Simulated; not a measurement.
A structure of InSe on InSe on InSe (facing Se atop Se, which symmetry holds and which is mostly a maximum against sliding) off equilibrium:

```yaml
crystal:
  lattice:
    - [4.02908, 0.00000, 0.00000]
    - [-2.01454, 3.48929, 0.00000]
    - [0.00000, 0.00000, 40.34000]
  atoms:
    - { symbol: Se, position: [0.66667, 0.33333, 0.22310] }
    - { symbol: In, position: [0.33333, 0.66667, 0.25483] }
    - { symbol: In, position: [0.33333, 0.66667, 0.32474] }
    - { symbol: Se, position: [0.66667, 0.33333, 0.35647] }
    - { symbol: Se, position: [0.66667, 0.33333, 0.43332] }
    - { symbol: In, position: [0.33333, 0.66667, 0.46505] }
    - { symbol: In, position: [0.33333, 0.66667, 0.53495] }
    - { symbol: Se, position: [0.66667, 0.33333, 0.56668] }
    - { symbol: Se, position: [0.66667, 0.33333, 0.64353] }
    - { symbol: In, position: [0.33333, 0.66667, 0.67526] }
    - { symbol: In, position: [0.33333, 0.66667, 0.74517] }
    - { symbol: Se, position: [0.66667, 0.33333, 0.77690] }
```

Calculation: PBE+D3(BJ) (plane waves to 420 eV, PAW). Spin–orbit coupling is left out. Its k-point mesh 9×9×1, Fermi–Dirac width 0.01 eV. A dipole correction is on.

Task: What forces act on the atoms (eV/Å, in the order given)?

Result: 
| atom | Fx | Fy | Fz |
|---|---|---|---|
| Se1 | 0.000 | 0.000 | -0.080 |
| In2 | 0.000 | 0.000 | 0.182 |
| In3 | 0.000 | 0.000 | -0.339 |
| Se4 | 0.000 | 0.000 | -0.381 |
| Se5 | 0.000 | 0.000 | 0.391 |
| In6 | 0.000 | 0.000 | 0.317 |
| In7 | 0.000 | 0.000 | -0.317 |
| Se8 | 0.000 | 0.000 | -0.391 |
| Se9 | 0.000 | 0.000 | 0.382 |
| In10 | 0.000 | 0.000 | 0.339 |
| In11 | 0.000 | 0.000 | -0.182 |
| Se12 | 0.000 | 0.000 | 0.080 |
